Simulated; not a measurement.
Consider the following.

```
CELL_PARAMETERS angstrom
      0.00000     1.76861     1.87526
      1.76861     0.00000     1.87526
      1.76861     1.76861     0.00000
ATOMIC_POSITIONS crystal
  C  0.00000 0.00000 0.00000
  C  0.25000 0.25000 0.25000
```

Computed with PBE, rigid bands (plane waves, PAW, scalar-relativistic). Condition of this run: uniaxial stress along [001] of -55 GPa (compression positive) (the target of the relaxation). Cell: cell and atoms relaxed with PBEsol, then loaded as said.

Predict the hole conductivity mass (n e² τ/σ) at 300 K, by direction if it differs.

0.47 (x), 0.47 (y), 0.29 (z) mₑ.

Predict the electron conductivity mass (n e² τ/σ) at 300 K, by direction if it differs.

0.49 (x), 0.49 (y), 0.30 (z) mₑ.

And the band gap?

3.33 eV at this level; semilocal functionals usually fall short of the measured gap.

Rigid bands, one relaxation time for all states, no polarons. Spin-orbit coupling is left out. Geometry: cell and atoms relaxed with PBEsol.
